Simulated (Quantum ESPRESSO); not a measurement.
Convergence test for a (001) slab of H2 (cut from a parent of space group no. 139; 8 atoms in the cell)

```yaml
crystal:
  lattice:
    - [3.38307, 0.00000, 0.00000]
    - [0.00000, 3.38307, 0.00000]
    - [0.00000, 0.00000, 18.91770]
  atoms:
    - { symbol: H, position: [0.00000, 0.00000, 0.42598] }
    - { symbol: H, position: [0.00000, 0.00000, 0.46521] }
    - { symbol: H, position: [0.50000, 0.50000, 0.31716] }
    - { symbol: H, position: [0.50000, 0.50000, 0.35640] }
    - { symbol: H, position: [0.00000, 0.00000, 0.64360] }
    - { symbol: H, position: [0.00000, 0.00000, 0.68284] }
    - { symbol: H, position: [0.50000, 0.50000, 0.53479] }
    - { symbol: H, position: [0.50000, 0.50000, 0.57402] }
```

Method of the run: LDA (PZ), GBRV 1.5 ultrasoft (LDA) pseudopotentials (plane waves; Quantum ESPRESSO 7.5).

The starting cell comes from a database of computed structures (which also holds hypothetical and non-ambient phases and stackings), without a prior relaxation at this level. The slab is cut from that crystal, and its faces are unrelaxed. In the base run, forces exceed 1 eV/Å.

Held fixed: ecutwfc = 40 Ry; ecutrho = 200 Ry; occupations = smearing; smearing = gaussian; degauss = 0.0036749 Ry; mixing_mode = local-TF; potentials = {H: h_lda_v1.4.uspp.F.UPF}; K_POINTS = automatic 10 10 1 0 0 0; conv_thr = 1e-09 Ry; mixing_beta = 0.4.

ΔF is the free energy per atom less that of the last row (28.0).

```csv
vacuum between outermost atoms (Å),ΔF (meV/atom),largest force (eV/Å),gap on the mesh (eV),plane waves,iterations
3.0,-0.81,1.401,8.471,3287,12
4.0,-0.13,1.400,8.376,3631,13
5.0,-0.03,1.401,8.430,3981,13
6.0,-0.02,1.401,8.517,4297,14
8.0,-0.01,1.401,8.625,4961,14
10.0,-0.01,1.401,8.684,5633,14
12.0,-0.02,1.401,8.715,6289,13
15.0,-0.01,1.401,8.736,7291,15
18.0,-0.01,1.401,8.724,8279,15
22.0,-0.01,1.401,8.719,9615,17
28.0,0.00,1.402,8.717,11597,17
```

Largest force within 0.01 eV/Å of the last row: from vacuum between outermost atoms (Å) = 3.0 on, the coarsest one. The value it settles on is 1.402 eV/Å at this level of theory and with the other settings as held.

Energy within 0.5 meV/atom of the last row: from vacuum between outermost atoms (Å) = 4.0 on; the one before it is off by 0.81 meV/atom.

Gaps are taken between levels on the mesh.

Left out of this page: 1 run of the series outside the window shown, repeating another row's setting, or not comparable.
